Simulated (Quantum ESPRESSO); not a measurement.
**Short convergence ladders for VFe (P4mm, 2 atoms in the cell)**

```
VFe
1.0
    2.92481     0.00000     0.00000
    0.00000     2.92481     0.00000
    0.00000     0.00000     2.92481
V Fe
1 1
Direct
  0.50000   0.50000   0.51709
  0.00000   0.00000   0.00000
```
Moments meant for the start (each program seeds them in its own way; μB, in the order of the atoms V Fe): 2.0 4.0.

Base method: PBEsol, GBRV 1.5 ultrasoft (PBESOL) pseudopotentials (plane waves; Quantum ESPRESSO).

Base settings: ecutwfc = 50 Ry; ecutrho = 400 Ry; occupations = smearing; smearing = gaussian; degauss = 0.0073499 Ry; nspin = 2; potentials = {V: v_pbesol_v1.4.uspp.F.UPF, Fe: fe_pbesol_v1.5.uspp.F.UPF}; K_POINTS = automatic 5 5 5 0 0 0; conv_thr = 1e-11 Ry; mixing_beta = 0.5.

The count of work is k-points × plane waves × bands × iterations; it is no time. 

**The k-point mesh at a smearing width of 0.02 eV**

In this ladder: degauss = 0.00147 Ry.

Only quantities that move along the ladder and can be compared are tabulated.

| K_POINTS | free energy less the last step's (meV/atom) | pressure (GPa) | largest difference of a force vector from the last step's (eV/Å) | net moment (μB/atom) | count of work / last |
|---|---|---|---|---|---|
| automatic 4 4 4 0 0 0 | -25.43 | -13.80 | 0.055 | 0.500 | 0.066 |
| automatic 6 6 6 0 0 0 | -6.27 | -15.83 | 0.000 | 0.415 | 0.15 |
| automatic 8 8 8 0 0 0 | -0.44 | -16.25 | 0.010 | 0.395 | 0.29 |
| automatic 12 12 12 0 0 0 | 0.13 | -15.39 | 0.007 | 0.425 | 0.72 |
| automatic 15 15 15 0 0 0 | 0.00 | -15.66 | 0.000 | 0.415 | 1.0 |

Coarsest K_POINTS that holds the forces within 0.02 eV/Å of the last step, with all finer ones: automatic 6 6 6 0 0 0, at 0.15 of the last step's count of work; the step before is off by 0.055 eV/Å.

Coarsest K_POINTS that holds the pressure within 1 GPa of the last step, with all finer ones: automatic 6 6 6 0 0 0, at 0.15 of the last step's count of work; the step before is off by 1.9 GPa.

Coarsest K_POINTS that holds the free energy within 2 meV/atom of the last step, with all finer ones: automatic 8 8 8 0 0 0, at 0.29 of the last step's count of work; the step before is off by 6.3 meV/atom.

**The mesh under tetrahedron occupations**

In this ladder: occupations = tetrahedra_opt; smearing = default; degauss = default.

Only quantities that move along the ladder and can be compared are tabulated.

| K_POINTS | free energy less the last step's (meV/atom) | pressure (GPa) | largest difference of a force vector from the last step's (eV/Å) | net moment (μB/atom) | count of work / last |
|---|---|---|---|---|---|
| automatic 5 5 5 0 0 0 | 34.94 | -15.30 | 0.048 | 0.470 | 0.025 |
| automatic 7 7 7 0 0 0 | 15.20 | -16.13 | 0.035 | 0.435 | 0.055 |
| automatic 11 11 11 0 0 0 | 3.98 | -15.62 | 0.006 | 0.415 | 0.16 |
| automatic 17 17 17 0 0 0 | 0.60 | -15.60 | 0.001 | 0.415 | 0.53 |
| automatic 21 21 21 0 0 0 | 0.00 | -15.63 | 0.000 | 0.415 | 1.0 |

Coarsest K_POINTS that holds the pressure within 0.1 GPa of the last step, with all finer ones: automatic 11 11 11 0 0 0, at 0.16 of the last step's count of work; the step before is off by 0.50 GPa.

Coarsest K_POINTS that holds the free energy within 2 meV/atom of the last step, with all finer ones: automatic 17 17 17 0 0 0; the step before is off by 4.0 meV/atom.

Coarsest K_POINTS that holds the forces within 0.01 eV/Å of the last step, with all finer ones: automatic 11 11 11 0 0 0, at 0.16 of the last step's count of work; the step before is off by 0.035 eV/Å.

On the base run: the starting cell comes from a database of computed structures (which also holds hypothetical and non-ambient phases and stackings), without a prior relaxation at this level. Its lattice was rescaled by up to half a per cent. One atom was moved a little off its site on purpose. The moments of V and Fe were started parallel; an antiparallel start, which is also possible in this cell, was not tried here. In the base run, with a pressure of about -17 GPa the cell is away from its equilibrium volume at this level. Without a gap this mesh is coarse (it stands for a supercell whose shortest vector is 15 Å).
